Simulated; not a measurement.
Given:

Host crystal: C54 TiSi2, a metal or without a clear band gap (PBE).

End structure of OH on the 1x1 (001) surface of C54 TiSi2 (cut with top plane 2 Si + Ti), one in a 1x1 cell, started at the site 'bridge Si-Si (span 3.0 Å)':

```
CELL_PARAMETERS angstrom
      4.78268     0.00000     0.00000
     -2.36693     4.15591     0.00000
      0.00000     0.00000    25.50000
ATOMIC_POSITIONS crystal
  Si 0.82439 0.63900 0.37393
  Si 0.17561 0.36100 0.37393
  Ti 0.50000 0.00000 0.37488
  Si 0.66577 0.33986 0.45818
  Si 0.33423 0.66014 0.45818
  Ti 0.00000 0.00000 0.45624
  Si 0.33618 0.16836 0.54199
  Si 0.66422 0.83109 0.54232
  Ti 0.00052 0.50097 0.54301
  Si 0.17954 0.86550 0.62376
  Si 0.82088 0.13777 0.62359
  Ti 0.50313 0.50273 0.63473
  O  0.50559 0.50931 0.70681
  H  0.63629 0.66796 0.73281
```

Slab: 14 atoms, 6.4 Å thick at the start under the adsorbate (thin: gaps and levels are the slab's own); k 8x8x1, smearing 0.1 eV, dipole-corrected; single point; no symmetry held, on the structure that PBE left; no spin, no spin-orbit, no U, no dispersion correction. At the end it is bonded to Ti. In PBE it is, or lies within 0.03 eV of, the lowest of the starts that converged; the order may differ at this level.

A negative adsorption energy means that the adsorbate is more stable on the surface than in its reference.

Problem. What work function of the top face does r2SCAN, at the PBE geometry give?

Solution. 3.90 eV

Problem. Estimate the change of the work function that r2SCAN, at the PBE geometry returns for this input.

Solution. 0.21 eV

Problem. Predict the adsorption energy against H2O(g) − ½ H2(g) at the same level from r2SCAN, at the PBE geometry.

Solution. -1.36 eV

Problem. What change of the step from the bottom to the top vacuum level, against the clean slab does r2SCAN, at the PBE geometry give?

Solution. 0.23 eV
